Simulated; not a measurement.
Step 1 of the relaxation of W vacancy + Si on the W site in bcc W, charge 0: positions (Å) and forces (eV/Å). Method: PBE, PAW (plane waves to 420 eV). 4×4×4 shifted k-points, no spin polarisation. The relaxation began from host sites. No random moves were made, so the site's symmetry is held.

```
53
Lattice="9.5529 0.0000 0.0000 0.0000 9.5529 0.0000 0.0000 0.0000 9.5529" Properties=species:S:1:pos:R:3:forces:R:3 pbc="T T T"
Si     1.5921     1.5921     1.5921   -0.2606   -0.2606   -0.2606
W      0.0000     0.0000     3.1843   -0.1677   -0.1677   -0.1908
W      1.5921     1.5921     4.7764    0.0343    0.0343   -0.2737
W      0.0000     0.0000     6.3686   -0.0321   -0.0321    0.4912
W      1.5921     1.5921     7.9607   -0.2378   -0.2378    0.4771
W      0.0000     3.1843     0.0000   -0.1677   -0.1908   -0.1677
W      1.5921     4.7764     1.5921    0.0343   -0.2737    0.0343
W      0.0000     3.1843     3.1843    0.0447   -0.0538   -0.0538
W      1.5921     4.7764     4.7764   -0.0764   -0.0141   -0.0141
W      0.0000     3.1843     6.3686   -0.0411   -0.0324    0.0382
W      1.5921     4.7764     7.9607    0.0411   -0.0226    0.0330
W      0.0000     6.3686     0.0000   -0.0321    0.4912   -0.0321
W      1.5921     7.9607     1.5921   -0.2378    0.4771   -0.2378
W      0.0000     6.3686     3.1843   -0.0411    0.0382   -0.0324
W      1.5921     7.9607     4.7764    0.0411    0.0330   -0.0226
W      0.0000     6.3686     6.3686    0.0181    0.0608    0.0608
W      1.5921     7.9607     7.9607   -0.2897    0.3035    0.3035
W      3.1843     0.0000     0.0000   -0.1908   -0.1677   -0.1677
W      4.7764     1.5921     1.5921   -0.2737    0.0343    0.0343
W      3.1843     0.0000     3.1843   -0.0538    0.0447   -0.0538
W      4.7764     1.5921     4.7764   -0.0141   -0.0764   -0.0141
W      3.1843     0.0000     6.3686   -0.0324   -0.0411    0.0382
W      4.7764     1.5921     7.9607   -0.0226    0.0411    0.0330
W      3.1843     3.1843     0.0000   -0.0538   -0.0538    0.0447
W      4.7764     4.7764     1.5921   -0.0141   -0.0141   -0.0764
W      3.1843     3.1843     3.1843    0.0255    0.0255    0.0255
W      4.7764     4.7764     4.7764   -0.0147   -0.0147   -0.0147
W      3.1843     3.1843     6.3686   -0.0696   -0.0696    0.1247
W      4.7764     4.7764     7.9607   -0.0261   -0.0261    0.0710
W      3.1843     6.3686     0.0000   -0.0324    0.0382   -0.0411
W      4.7764     7.9607     1.5921   -0.0226    0.0330    0.0411
W      3.1843     6.3686     3.1843   -0.0696    0.1247   -0.0696
W      4.7764     7.9607     4.7764   -0.0261    0.0710   -0.0261
W      3.1843     6.3686     6.3686   -0.0493    0.0283    0.0283
W      4.7764     7.9607     7.9607   -0.1095    0.0210    0.0210
W      6.3686     0.0000     0.0000    0.4912   -0.0321   -0.0321
W      7.9607     1.5921     1.5921    0.4771   -0.2378   -0.2378
W      6.3686     0.0000     3.1843    0.0382   -0.0411   -0.0324
W      7.9607     1.5921     4.7764    0.0330    0.0411   -0.0226
W      6.3686     0.0000     6.3686    0.0608    0.0181    0.0608
W      7.9607     1.5921     7.9607    0.3035   -0.2897    0.3035
W      6.3686     3.1843     0.0000    0.0382   -0.0324   -0.0411
W      7.9607     4.7764     1.5921    0.0330   -0.0226    0.0411
W      6.3686     3.1843     3.1843    0.1247   -0.0696   -0.0696
W      7.9607     4.7764     4.7764    0.0710   -0.0261   -0.0261
W      6.3686     3.1843     6.3686    0.0283   -0.0493    0.0283
W      7.9607     4.7764     7.9607    0.0210   -0.1095    0.0210
W      6.3686     6.3686     0.0000    0.0608    0.0608    0.0181
W      7.9607     7.9607     1.5921    0.3035    0.3035   -0.2897
W      6.3686     6.3686     3.1843    0.0283    0.0283   -0.0493
W      7.9607     7.9607     4.7764    0.0210    0.0210   -0.1095
W      6.3686     6.3686     6.3686    0.0880    0.0880    0.0880
W      7.9607     7.9607     7.9607    0.1989    0.1989    0.1989
```

The cell's energy here lies 0.17 eV above the relaxed end, reached after 6 steps.
